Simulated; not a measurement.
# Au: response to strain

The reference is Au in the fcc (Cu type) structure (space group Fm-3m, No. 225; a = 4.1245 Å; relaxed with 0.1 eV smearing).

Strains are applied to the cell and any free atomic positions relax.

Method: r2SCAN (plane waves to 500 eV, PAW, without spin-orbit coupling).

Candidates:
(a) isotropic strain −2.00 %
(b) isotropic strain −1.50 %
(c) isotropic strain −3.00 %
(d) isotropic strain −2.50 %
(e) isotropic strain −1.00 %

Notes on the quantities. energy relative to the base: free energy F.

Question: Order them by energy relative to the base, lowest first.

Answer: (e) isotropic strain −1.00 % (+7.9 meV/atom), (b) isotropic strain −1.50 % (+18 meV/atom), (a) isotropic strain −2.00 % (+33 meV/atom), (d) isotropic strain −2.50 % (+54 meV/atom), (c) isotropic strain −3.00 % (+79 meV/atom)

No phonon test of stability was made.

The program is an electronic-structure code.
